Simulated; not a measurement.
Terminations of the (111) surface of fcc Rh, measured from the surface 'clean 1x1'. Atoms come from or go to: C: graphite, Co: hcp Co, ferromagnetic, In: tetragonal indium, Mn: fcc-type Mn, layered antiferromagnet, Pb: fcc Pb, Pd: fcc Pd, Pt: fcc Pt, Rh: fcc Rh, Te: trigonal Te, Ti: hcp Ti, V: bcc V, Y: hcp Y. ΔE is the energy of forming the row's surface from that one (negative: more stable at these reservoirs); the vacuum level's shift is aligned on the shared bottom. No zero-point or thermal terms. These are constructed structures in small cells; real faces may alloy, dewet or reconstruct in larger ones, and not all known structures of the face are among them. Slabs of about 11 Å, Fermi-Dirac smearing of 0.1 eV. Bottom of the slabs: a bare face, its two planes held. Relaxed from the named starts with such symmetry as they have, on meshes of like density; energies extrapolated to zero smearing; spin only where a row says so; no spin-orbit coupling, no U. Brackets mark spin-polarised runs, whose order is one that fits the cell. A dash marks a value that is undefined for that row (no clear gap, or no work function of a gapped slab) or was not read reliably on its mesh.

Calculation: PBE (plane waves to 420 eV, PAW).

```csv
surface,atoms added per 1x1,ΔE per 1x1 (eV),shift of the vacuum level (eV),work function (eV)
a pseudomorphic layer of Pt in the other hollow,+1 Pt,…,0.42,5.57
"(√3x√3)R30° layer of Te, one a cell, on the site that continues the host's stacking",+0.333 Te,-0.72,-0.86,4.30
a pseudomorphic layer of Pt in the host's stacking,+1 Pt,…,0.37,5.52
"a layer of Mn in place of the second plane [spin, 2.4 μB a cell]","+1 Mn, -1 Rh",…,-0.29,4.84
a pseudomorphic layer of Pd in the other hollow,+1 Pd,…,-0.02,5.13
a pseudomorphic layer of Ti in the host's stacking,+1 Ti,…,-0.58,4.56
"(√3x√3)R30° layer of C, one a cell, on the site that continues the host's stacking",+0.333 C,0.26,0.56,5.71
"(√3x√3)R30° layer of Pb, one a cell, on the site that continues the host's stacking",+0.333 Pb,-0.43,-1.21,3.93
"(√3x√3)R30° layer of In, one a cell, on the site that continues the host's stacking",+0.333 In,-0.33,-0.98,4.16
"a layer of V in place of the second plane [spin start, no net moment]","-1 Rh, +1 V",-1.10,-0.52,4.61
"(√3x√3)R30° layer of Y, one a cell, on the site that continues the host's stacking (3 Rh–Y bonds formed)",+0.333 Y,-0.58,-2.54,2.61
"a pseudomorphic layer of Co in the host's stacking [spin, 2.2 μB a cell]",+1 Co,0.25,-0.44,4.71
```

Problem. Some entries are withheld; supply them.

Solution. 
- a pseudomorphic layer of Pt in the other hollow, ΔE per 1x1 (eV): -0.31
- a pseudomorphic layer of Pt in the host's stacking, ΔE per 1x1 (eV): -0.36
- a layer of Mn in place of the second plane [spin, 2.4 μB a cell], ΔE per 1x1 (eV): -0.29
- a pseudomorphic layer of Pd in the other hollow, ΔE per 1x1 (eV): -0.22
- a pseudomorphic layer of Ti in the host's stacking, ΔE per 1x1 (eV): -0.24
